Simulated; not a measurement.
## Competing hops of N-vacancy pair in 4H silicon carbide, charge state +1

Consider N-vacancy pair (N on one host C site, one C site vacant) in 4H silicon carbide, charge state +1. These are PBE, PAW (plane waves to 420 eV) values and carry that method's errors.

Settings: 72 host sites, the relaxed PBE lattice, the Γ point alone, smearing 0.01 eV, spin-restricted, no image-charge correction. No zero-point or tunnelling terms. The charge state is imposed; whether it is stable for some Fermi level was not computed. Forms of the defect that were not tried may lie lower. The order of the sites in energy changes with the mesh: the start site in the table is the lowest at the Γ point alone, but lies 0.44 eV above the lowest on the 2×2×2 mesh, so that offset is not converged.

Barriers: single points on a 2×2×2 k-point mesh shifted by half a step along c at the bands' geometries (they differ from the bands' own by up to 0.13 eV, and are uncertain by about as much).

```json
[
 {"Route": "one C atom jumps into the vacancy from a nearby C site (N-vacancy distance between ideal sites 3.09 Å throughout)", "Start site over the lowest site run (eV)": "0.44", "Hop (Å)": "2.98", "Forward barrier (eV)": "3.16", "Backward barrier (eV)": "3.16", "Neighbours at the start": "Si at 1.89, Si at 1.92, 2 Si at 1.93 Å", "Neighbours at the saddle": "Si at 1.82, Si at 2.11, Si at 2.16, Si at 2.18, Si at 2.27 Å", "Saddle order": "not checked", "Forward, on the band's own sampling (eV)": "3.03"}
]
```

Paths come from climbing-image nudged elastic band runs.   A further band (one C atom jumps into the vacancy from a nearby C site (N-vacancy distance between ideal sites 3.09 Å throughout), 2.93 Å) gave 2.78 eV forward on its own sampling, 2.78 eV above the lowest site run, but it shifts strongly with the k-point mesh, so it is not taken as a result. A further band (the N atom itself jumps into the vacancy (N-vacancy distance between ideal sites 3.09 Å throughout), 3.31 Å) gave 2.42 eV forward on its own sampling, 2.42 eV above the lowest site run, but a shoulder points to a second hump between its images, so it is not taken as a result. A further band (one C atom jumps into the vacancy from a nearby C site (N-vacancy distance between ideal sites 3.09 → 4.38 Å), 3.04 Å) gave 3.15 eV forward on its own sampling, 3.15 eV above the lowest site run, but at one of its points the charge lies in the host's bands or the defect's levels are part-filled, so it is not taken as a result.
